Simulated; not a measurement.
System: Au vacancy in Al2Au (Fm-3m) (neutral cell). Computed with PBE, PAW (plane waves to 420 eV).

Settings: 48 host sites (2×2×1 conventional cells, so the vacancy repeats every 6.06 Å along the short axis, which can shift small barriers; larger cells were not tried), the relaxed PBE lattice, a 2×2×3 k-point mesh shifted by half a step, smearing 0.10 eV, spin-restricted, no image-charge correction. No zero-point or tunnelling terms. Spin-orbit coupling is left out. Forms of the defect that were not tried may lie lower.

Barriers: single points on a 3×3×5 k-point mesh shifted by half a step at the bands' geometries.

The step: one Al neighbour of the other sublattice jumps into the vacancy and becomes an antisite; the atom moves 2.10 Å along (-0.20, 0.20, 0.20) of the unit cell; from a vacant Au site with 8 nearest neighbours to a vacant Al site with 4 nearest neighbours, Al on the Au site 2.62 Å away; the moving atom starts with neighbours Al at 2.84, 2 Al at 2.85, 2 Al at 3.11, Al at 3.22; 3 Au at 2.65 Å and ends with 2 Al at 2.63, Al at 2.67, 2 Al at 2.70, Al at 2.72, Al at 2.84 Å.

Q: Estimate the migration barrier of this step that PBE, PAW returns for this input.

A: 0.43 eV forward and 0.061 eV backward. At the saddle the moving atom has neighbours 2 Al at 2.62, Al at 2.64, 2 Al at 2.89, Al at 2.94 Å. The saddle point's order was not checked, and it lies on a symmetry element of the cell, where a band can be held.
